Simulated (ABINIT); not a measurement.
# Worked example: self-consistent single point of NaFeN (P6_3mc, 6 atoms in the cell) in ABINIT

Level of theory: LDA (PW92), PAW (JTH v2.0 LDA PAW) (plane waves; ABINIT), without spin polarisation. No magnetic state was tried, though iron compounds are often magnetic, so the energy, forces, stress and levels below are those of the non-magnetic state, which need not be the ground state.

The input file:

```
# NaFeN, JTH v2.0 LDA PAW
pp_dirpath "./"
pseudos "Na.LDA_PW-JTH.xml, Fe.LDA_PW-JTH.xml, N.LDA_PW-JTH.xml"
acell 5.5718839047 5.5718839047 18.0996286360
rprim
         1.0000000000    0.0000000012    0.0000000000
        -0.5000000011    0.8660254032    0.0000000000
         0.0000000000    0.0000000000    1.0000000000
natom 6
ntypat 3
znucl 11 26 7
typat 1 1 2 2 3 3
xred
         0.6666666667    0.3333333333    0.7606900000
         0.3333333333    0.6666666667    0.2606900000
         0.0000000000    0.0000000000    0.5181700000
         0.0000000000    0.0000000000    0.0181700000
         0.3333333333    0.6666666667    0.5657800000
         0.6666666667    0.3333333333    0.0657800000
ecut 30
pawecutdg 60
ixc 7
occopt 7
tsmear 0.05 eV
nband 39
kptopt 1
ngkpt 5 5 2
nshiftk 1
shiftk 0 0 0
nstep 60
tolvrs 1.0e-11
prtwf 0
prtden 0
enunit 1
```

Output, abridged:

```
 Symmetries : space group P6_3 m c (#186); Bravais hP (primitive hexag.)

 -outvars: echo values of preprocessed input variables --------
            acell      5.5718839047E+00  5.5718839047E+00  1.8099628636E+01 Bohr
             ecut      3.00000000E+01 Hartree
           enunit           1
              ixc           7
         kptrlatt        5    0    0      0    5    0      0    0    2
          kptrlen      2.78594195E+01
            natom           6
            nband          39
            ngfft          30      30      90
          ngfftdg          40      40     128
             nkpt          10
            nstep          60
             nsym          12
           ntypat           3
           occopt           7
        pawecutdg      6.00000000E+01 Hartree
            rprim      1.0000000000E+00  1.2000000000E-09  0.0000000000E+00
                      -5.0000000110E-01  8.6602540320E-01  0.0000000000E+00
                       0.0000000000E+00  0.0000000000E+00  1.0000000000E+00
          spgroup         186
           tolvrs      1.00000000E-11
           tsmear      1.83746627E-03 Hartree
            typat      1  1  2  2  3  3
           useylm           1
             xred      6.6666666667E-01  3.3333333333E-01  7.6069000000E-01
                       3.3333333333E-01  6.6666666667E-01  2.6069000000E-01
                      -7.4014868308E-17  5.5511151231E-17  5.1817000000E-01
                      -7.4014868308E-17  5.5511151231E-17  1.8170000000E-02
                       3.3333333333E-01  6.6666666667E-01  5.6578000000E-01
                       6.6666666667E-01  3.3333333333E-01  6.5780000000E-02
            znucl       11.00000   26.00000    7.00000

== DATASET  1 ==================================================================

 Exchange-correlation functional for the present dataset will be:
  LDA: Perdew-Wang 92 LSD fit to Ceperley-Alder data - ixc=7
 Citation for XC functional:
  J.P.Perdew and Y.Wang, PRB 45, 13244 (1992)

 Real(R)+Recip(G) space primitive vectors, cartesian coordinates (Bohr,Bohr^-1):
 R(1)=  5.5718839  0.0000000  0.0000000  G(1)=  0.1794725  0.1036185  0.0000000
 R(2)= -2.7859420  4.8253930  0.0000000  G(2)= -0.0000000  0.2072370  0.0000000
 R(3)=  0.0000000  0.0000000 18.0996286  G(3)=  0.0000000  0.0000000  0.0552498
 Unit cell volume ucvol=  4.8663620E+02 bohr^3
 Angles (23,13,12)=  9.00000000E+01  9.00000000E+01  1.20000000E+02 degrees

 Coarse grid specifications (used for wave-functions):

 getcut: wavevector=  0.0000  0.0000  0.0000  ngfft=  30  30  90
         ecut(hartree)=     30.000   => boxcut(ratio)=   2.01673

 Fine grid specifications (used for densities):

 getcut: wavevector=  0.0000  0.0000  0.0000  ngfft=  40  40 128
         ecut(hartree)=     60.000   => boxcut(ratio)=   2.02815

   6.10991523E+03                                ecore*ucvol(ha*bohr**3)

_setup2: Arith. and geom. avg. npw (full set) are    3822.580    3822.564

--- !BeginCycle
solver: {iscf: 17, nstep: 60, nline: 4, wfoptalg: 10, }
tolerances: {tolvrs: 1.00E-11, }
...

     iter   Etot(hartree)      deltaE(h)  residm     nres2
 ETOT  1  -353.81805524085    -3.538E+02 2.039E+01 6.954E+01
 ETOT  2  -365.74671609353    -1.193E+01 6.197E-01 3.018E+02
 ETOT  3  -365.40913227369     3.376E-01 5.285E-01 6.625E+01
 ETOT  4  -365.43662754507    -2.750E-02 1.821E-01 9.199E+01
 ETOT  5  -365.33425159334     1.024E-01 2.354E-01 8.451E+00
 ETOT  6  -365.32887481056     5.377E-03 2.221E-02 2.248E+00
   [... 8 lines left out ...]
 ETOT 15  -365.32584860553     5.821E-10 1.979E-03 1.578E-08
 ETOT 16  -365.32584860554    -1.415E-11 2.652E-03 2.916E-09
 ETOT 17  -365.32584860554     2.046E-12 1.745E-03 6.110E-10
 ETOT 18  -365.32584860554    -3.979E-13 1.662E-03 8.169E-11
 ETOT 19  -365.32584860554     5.684E-13 1.304E-03 9.150E-12

 At SCF step   19       nres2   =  9.15E-12 < tolvrs=  1.00E-11 =>converged.

 Cartesian components of stress tensor (hartree/bohr^3)
  sigma(1 1)=  7.87346589E-05  sigma(3 2)=  0.00000000E+00
  sigma(2 2)=  7.87346580E-05  sigma(3 1)=  0.00000000E+00
  sigma(3 3)=  1.92397927E-05  sigma(2 1)=  1.81595201E-12

 ----iterations are completed or convergence reached----

 reduced coordinates (array xred) for    6 atoms
       0.666666666667      0.333333333333      0.760690000000
       0.333333333333      0.666666666667      0.260690000000
      -0.000000000000      0.000000000000      0.518170000000
      -0.000000000000      0.000000000000      0.018170000000
       0.333333333333      0.666666666667      0.565780000000
       0.666666666667      0.333333333333      0.065780000000
 cartesian forces (eV/Angstrom) at end:
    1     -0.00000000000000     0.00000000000000     0.04999969065166
    2     -0.00000000000000     0.00000000000000     0.04999969065166
    3     -0.00000000000000     0.00000000000000     0.03196752715211
    4      0.00000000000000    -0.00000000000000     0.03196752715211
    5     -0.00000000000000     0.00000000000000    -0.08196721780377
    6     -0.00000000000000     0.00000000000000    -0.08196721780377
 frms,max,avg= 3.3731813E-02 8.1967218E-02   0.000E+00  0.000E+00 -5.311E-05 e/A
 length scales=  5.571883904700  5.571883904700 18.099628636000 bohr
              =  2.948513971277  2.948513971277  9.577910958114 angstroms
 Fermi (or HOMO) energy (eV) =   5.11648   Average Vxc (eV)= -10.80865
 Eigenvalues (   eV  ) for nkpt=  10  k points:
 kpt#   1, nband= 39, wtk=  0.02000, kpt=  0.0000  0.0000  0.0000 (reduced coord)
 -81.26547  -81.26547  -47.95247  -47.95247  -47.95245  -47.95245  -47.34504  -47.34325
 -46.68120  -46.67938  -19.18067  -19.16872  -19.09603  -19.09603  -19.09601  -19.09601
 -11.07148  -10.99673   -1.20353   -0.85818   -0.85818   -0.85797   -0.85797   -0.57142
   2.28089    3.14055    4.28931    4.28931    4.29413    4.29413    6.86061    7.57298
   9.21478    9.21478    9.23408    9.23408    9.52041   12.03526   12.80773
 prteigrs : prtvol=0 or 1, do not print more k-points.

--- !EnergyTerms
comment             : Components of total free energy in Hartree
kinetic             :  5.48212355998217E+01
hartree             :  1.09505143921109E+02
xc                  : -1.75128795858411E+01
Ewald energy        : -2.04056119716975E+02
psp_core            :  1.25554062838453E+01
local_psp           : -2.72280398866732E+02
spherical_terms     : -4.83582368387773E+01
internal            : -3.65325849203549E+02
'-kT*entropy'       : -3.90877738725062E-18
total_energy        : -3.65325849203549E+02
total_energy_eV     : -9.94102191665824E+03
...

-Cartesian components of stress tensor (GPa)         [Pressure= -1.7330E+00 GPa]
- sigma(1 1)=  2.31645325E+00  sigma(3 2)=  0.00000000E+00
- sigma(2 2)=  2.31645322E+00  sigma(3 1)=  0.00000000E+00
- sigma(3 3)=  5.66054150E-01  sigma(2 1)=  5.34271436E-08

 Calculation completed.
```

The run converged in 19 iterations.

The starting cell comes from a database of computed structures (which also holds hypothetical and non-ambient phases and stackings), without a prior relaxation at this level. Its lattice was rescaled by a random factor within 2.5 % of one.

These are the values that this program gave, and no reference: the one-centre exchange-correlation terms come from a truncated expansion.

Cost on one core of a shared machine: roughly 2 min.
